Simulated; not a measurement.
Cell and atoms of amorphous silicon (Si$_{64}$):

```yaml
crystal:
  lattice:
    - [11.00348, -0.36476, -0.49246]
    - [-0.36476, 10.97221, 0.15522]
    - [-0.49246, 0.15522, 10.86438]
  atoms:
    - { symbol: Si, position: [0.61726, 0.17255, 0.45172] }
    - { symbol: Si, position: [0.53075, 0.62368, 0.12098] }
    - { symbol: Si, position: [0.41138, 0.98107, 0.21669] }
    - { symbol: Si, position: [0.20352, 0.79003, 0.73341] }
    - { symbol: Si, position: [0.93249, 0.39094, 0.88051] }
    - { symbol: Si, position: [0.44580, 0.42614, 0.04285] }
    - { symbol: Si, position: [0.02845, 0.20727, 0.17757] }
    - { symbol: Si, position: [0.50307, 0.76472, 0.94555] }
    - { symbol: Si, position: [0.91572, 0.58373, 0.75646] }
    - { symbol: Si, position: [0.42649, 0.82639, 0.36950] }
    - { symbol: Si, position: [0.93872, 0.79265, 0.48387] }
    - { symbol: Si, position: [0.14932, 0.85178, 0.52866] }
    - { symbol: Si, position: [0.97779, 0.07219, 0.33872] }
    - { symbol: Si, position: [0.07329, 0.51105, 0.62999] }
    - { symbol: Si, position: [0.54383, 0.04502, 0.07085] }
    - { symbol: Si, position: [0.05320, 0.41451, 0.24676] }
    - { symbol: Si, position: [0.66099, 0.36361, 0.55605] }
    - { symbol: Si, position: [0.88019, 0.58543, 0.43641] }
    - { symbol: Si, position: [0.56455, 0.63896, 0.79067] }
    - { symbol: Si, position: [0.86826, 0.34076, 0.33779] }
    - { symbol: Si, position: [0.37344, 0.17434, 0.28890] }
    - { symbol: Si, position: [0.02749, 0.75799, 0.84369] }
    - { symbol: Si, position: [0.13215, 0.66874, 0.02056] }
    - { symbol: Si, position: [0.27716, 0.20614, 0.80741] }
    - { symbol: Si, position: [0.08888, 0.11152, 0.71104] }
    - { symbol: Si, position: [0.38671, 0.29336, 0.64674] }
    - { symbol: Si, position: [0.34893, 0.48777, 0.55497] }
    - { symbol: Si, position: [0.66624, 0.57195, 0.47709] }
    - { symbol: Si, position: [0.21609, 0.16044, 0.11676] }
    - { symbol: Si, position: [0.75059, 0.77912, 0.20205] }
    - { symbol: Si, position: [0.53198, 0.31304, 0.22078] }
    - { symbol: Si, position: [0.59164, 0.30980, 0.74642] }
    - { symbol: Si, position: [0.13713, 0.06682, 0.50778] }
    - { symbol: Si, position: [0.80866, 0.87814, 0.61983] }
    - { symbol: Si, position: [0.31918, 0.60172, 0.95355] }
    - { symbol: Si, position: [0.11237, 0.79637, 0.18885] }
    - { symbol: Si, position: [0.26311, 0.58472, 0.73584] }
    - { symbol: Si, position: [0.72701, 0.55091, 0.08469] }
    - { symbol: Si, position: [0.63902, 0.00655, 0.59313] }
    - { symbol: Si, position: [0.73534, 0.67475, 0.67197] }
    - { symbol: Si, position: [0.35070, 0.13209, 0.50012] }
    - { symbol: Si, position: [0.00812, 0.30938, 0.70356] }
    - { symbol: Si, position: [0.58314, 0.70708, 0.32078] }
    - { symbol: Si, position: [0.85660, 0.22283, 0.01952] }
    - { symbol: Si, position: [0.09351, 0.45644, 0.02928] }
    - { symbol: Si, position: [0.16554, 0.52239, 0.42419] }
    - { symbol: Si, position: [0.93934, 0.86904, 0.27771] }
    - { symbol: Si, position: [0.32958, 0.88554, 0.89566] }
    - { symbol: Si, position: [0.91424, 0.60146, 0.21400] }
    - { symbol: Si, position: [0.79843, 0.03516, 0.91497] }
    - { symbol: Si, position: [0.42579, 0.68488, 0.61943] }
    - { symbol: Si, position: [0.86940, 0.37868, 0.54542] }
    - { symbol: Si, position: [0.69660, 0.45242, 0.28367] }
    - { symbol: Si, position: [0.68364, 0.20054, 0.13730] }
    - { symbol: Si, position: [0.77839, 0.14088, 0.32959] }
    - { symbol: Si, position: [0.25205, 0.32836, 0.98015] }
    - { symbol: Si, position: [0.23535, 0.94827, 0.07752] }
    - { symbol: Si, position: [0.59874, 0.45491, 0.90505] }
    - { symbol: Si, position: [0.43523, 0.91935, 0.56141] }
    - { symbol: Si, position: [0.94225, 0.95389, 0.79201] }
    - { symbol: Si, position: [0.22446, 0.73396, 0.37494] }
    - { symbol: Si, position: [0.43755, 0.07327, 0.87445] }
    - { symbol: Si, position: [0.62622, 0.10130, 0.78234] }
    - { symbol: Si, position: [0.67335, 0.89502, 0.03109] }
```

All values below come from PBE, scalar-relativistic without spin-orbit coupling (plane waves to 420 eV, PAW). Neutral PBE cell, which sets pressure and energy (the geometry was relaxed on one k-point): sampling: a 2×2×2 Γ-centred mesh; Fermi-Dirac width 0.05 eV; no spin polarisation.

A CHGNet melt-quench gave the starting glass, which DFT then relaxed. The hot cell started wider than the set density and was brought back towards it in steps. It is the lowest in DFT energy of 2 quenches. It is a model cell: composition and starting density were chosen by hand, and all elements were melted together. No dispersion term was used. Its density started from a set value of 2.28 and ended at 2.28 g/cm³. Cooling (nominally 120 K/ps over its main leg) ran many orders faster than in experiment, which tends to leave more defects and strain. Values belong to this one cell and scatter from quench to quench. The volume was held where the preparation left it and the shape relaxed.

Q: Give the pressure, the energy against reference phases and the spacing of the highest filled and lowest empty levels.

A: 
| Item | Result |
|---|---|
| Pressure on a 2×2×2 Γ-centred mesh | -0.65 GPa |
| Largest force and stress component on that mesh (the relaxation ran on one k-point at (1/4, 1/4, 1/4)) | 0.23 eV/Å and 0.9 GPa |
| Energy relative to silicon (lowest mix at this level among the phases computed, not always the ambient ones) | 0.298 eV/atom |
| Gap on a 2×2×2 Γ-centred mesh (PBE) | within the smearing (under twice its width) |

Q: At PBE and the zone centre, how localised are the states just below and above the Fermi level (participation number: the atoms over which a state spreads)?

A: The highest filled state is spread over 40.6 atoms' worth, largest on Si18, with weights by element (charge in smoothed Voronoi cells) Si 1.00. The lowest empty state is spread over 41.0 atoms' worth, largest on Si35, with weights by element (charge in smoothed Voronoi cells) Si 1.00.

The levels at the Fermi energy are partly filled. A closed spacing in one fast-quenched cell at PBE doesn't show the material to be a metal.

Cut-offs for bonds: Si-Si 2.72 Å.

A PBE run started with 1 μB on atoms that lack a bond or may hold spare charge lost its moments; other starts weren't tried.
